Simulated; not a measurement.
# GaSb under a change: tensor shear ε_xy = +1.14 %

Take GaSb in the zinc blende structure (space group F-43m, No. 216; a = 6.2134 Å) as the base. Axes: x, y, z lie along the cube axes.

The change: tensor shear ε_xy = +1.14 % (engineering shear γ = 0.0228); the atoms relax in the strained cell.

Level of theory: PBE (PAW, scalar-relativistic without spin-orbit coupling). Settings: 13×13×13 k-points, 0.05 eV Fermi–Dirac smearing.

The volume per atom is nearly the same (29.99 Å³ against 29.98 Å³) and the shortest interatomic distance decreases by 0.017 bohr to 5.067 bohr. The energy grows by 1.8 meV/atom and the band gap is still zero. The stress (xx, yy, zz, yz, xz, xy; compression positive) amounts to (0.0, 0.0, 0.0, 0.0, 0.0, -0.8) GPa (rough).

Cost of the whole job for the changed cell (relaxation, final SCF and bands): roughly 2.0 core-minutes.

Without a gap, meshes like the base's 13×13×13 leave anisotropic stresses uncertain by several tenths of a GPa, and small strain energies with them. With Sb present, leaving out spin-orbit coupling can change the band edges. Stability against distortions was not tested. The final runs are not spin-polarised. Gaps under 0.05 eV, about the width of the smearing, are given as zero. A zero or small gap of GaSb can be the functional's error rather than a property of the material.
